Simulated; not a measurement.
F on the 1x1 (001) (indexed on the two-atom tetragonal cell) surface of TiAl (cut with top plane Ti), one in a 2x2 cell, energies for each (31.9 Å²). Energies are against ½ F2(g), without zero-point or thermal terms; each row is named by its start.

Level of theory: PBE (plane waves to 420 eV, PAW).

Set-up: 21 atoms, 7.9 Å thick at the start under the adsorbate (thin: gaps and levels are the slab's own); mesh 5x5x1; 0.1 eV smearing; dipole correction on; 8 atoms held, the rest relaxed; each run with such symmetry as its start has; no spin, no spin-orbit, no U, no dispersion correction.

A negative adsorption energy means that the adsorbate is more stable on the surface than in its reference. Heights count from the host atoms within 0.3 Å of the top one.

```json
[
 {"starting site": "hollow Ti-Ti-Ti-Ti over Al at depth 1.9 Å", "E_ads (eV)": "-4.93", "height (Å)": "1.14", "nearest host atom (Å)": "Ti 2.30", "bonded to": "4 Ti", "Δ work function (eV)": "-0.41", "lateral drift (Å)": "0.0"},
 {"starting site": "top Ti", "E_ads (eV)": "-4.59", "height (Å)": "1.96", "nearest host atom (Å)": "Ti 1.82", "bonded to": "Ti", "Δ work function (eV)": "0.20", "lateral drift (Å)": "0.0"},
 {"starting site": "bridge Ti-Ti (span 2.8 Å)", "E_ads (eV)": "-5.01", "height (Å)": "1.56", "nearest host atom (Å)": "Ti 2.01", "bonded to": "2 Ti", "Δ work function (eV)": "-0.22", "lateral drift (Å)": "0.0"}
]
```
